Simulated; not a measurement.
Start from CuI in the zinc blende structure (space group F-43m, No. 216; a = 5.939 Å). Axes: x, y, z lie along the cube axes.

Level of theory: PBEsol (PAW; 420 eV plane waves; spin-orbit coupling left out).

For the base:

The gap character is direct at Γ and the valence-band top at Γ is 0.00, 0.00, 0.00 eV.

The change: uniaxial strain ε_zz = +0.50 %, all other strain components held at zero, atoms relaxed at fixed cell.

Problem. What does the calculation give for the gap character after the change?

Solution. The gap character remains direct at Γ.

Problem. Predict the new energy relative to the base.

Solution. The energy stays essentially unchanged.

Problem. What happens to the valence-band top at Γ?

Solution. The valence-band top at Γ (three highest levels, from the VBM) goes from 0.00, 0.00, 0.00 eV to 0.00, 0.00, -0.01 eV.

With I present, leaving out spin-orbit coupling can change the band edges. Whether these cells are dynamically stable was not tested. All final runs are without spin polarisation. Labels are those of the standard path for the cell's own space group.
